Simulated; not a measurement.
Consider the reaction energy. Reaction: 2 HfO2 (P2₁/c) → Hf2O3 (P-4m2) + 1/2 O2 (gas). A negative value means that the right-hand side lies lower.

Hf2O3 (P-4m2), 5 atoms in the cell; this is a cell whose start was taken from, or built on, an entry of a structure database, and that this text hasn't matched to a measured one, k-point mesh 10×10×8 on the run's own vectors.
```
CELL_PARAMETERS angstrom
      3.54406     0.00000     0.00000
      0.00000     3.54406     0.00000
      0.00000     0.00000     5.01042
ATOMIC_POSITIONS crystal
  Hf 0.50000 0.00000 0.75018
  Hf 0.00000 0.50000 0.24982
  O  0.00000 0.00000 0.50000
  O  0.50000 0.50000 0.00000
  O  0.50000 0.50000 0.50000
```

HfO2 (P2₁/c), 12 atoms in the cell, k-point mesh 8×8×8 on the run's own vectors.
```xyz
12
Lattice="5.1145 0.0000 0.0044 0.0000 5.1810 0.0000 -0.8751 0.0000 5.2231" Properties=species:S:1:pos:R:3 pbc="T T T"
Hf     0.7928     2.3741     3.7003
Hf     3.4465     2.8069     1.5273
Hf     3.0090     4.9646     4.1388
Hf     1.2304     0.2164     1.0888
O      1.4348     3.8462     5.1128
O      2.8046     1.3348     0.1148
O      2.3670     1.2557     2.7264
O      1.8723     3.9253     2.5012
O      0.0567     1.7282     1.7981
O      4.1826     3.4528     3.4295
O      4.6202     4.3186     0.8179
O     -0.3808     0.8623     4.4097
```

An isolated O2 molecule (triplet) in a box of 11 × 11 × 13 Å.

All numbers come from an electronic-structure code, plane waves with PAW, the program's default PAW set, cutoff 420 eV, 500 eV for r2SCAN. The structures are at rest with r2SCAN; other levels are single points on them. HSE06 runs on coarser k-point meshes, mended by the r2SCAN difference between the two meshes. Neutral cells; Fermi-Dirac smearing of at most 0.05 eV in the solids, energies taken to zero width. The lattices are those relaxed with r2SCAN, so at other levels the solids can be strained, which adds to the spread. A dispersion term (D3(BJ), or D4 for r2SCAN) was computed beside these levels and is taken off wherever the name lacks it. The PAW files were made for PBE and serve at the other functionals too. Space groups of crystals are read within 0.01 Å. Nuclei at rest; no vibrational terms. The structures are the rest points that the relaxations reached, not proven lowest. Spin-orbit coupling is left out.

Question: What value does r2SCAN give?

Answer: 7.05 eV, for 2 HfO2 (P2₁/c) → Hf2O3 (P-4m2) + 1/2 O2 (gas).

Question: List the value at the remaining levels and say how far they part.

Answer: 
| Method | value (eV) | less r2SCAN |
|---|---|---|
| HSE06 | 6.76 | -0.29 |

The levels shown span 0.29 eV, from HSE06 (6.76) to r2SCAN (7.05).
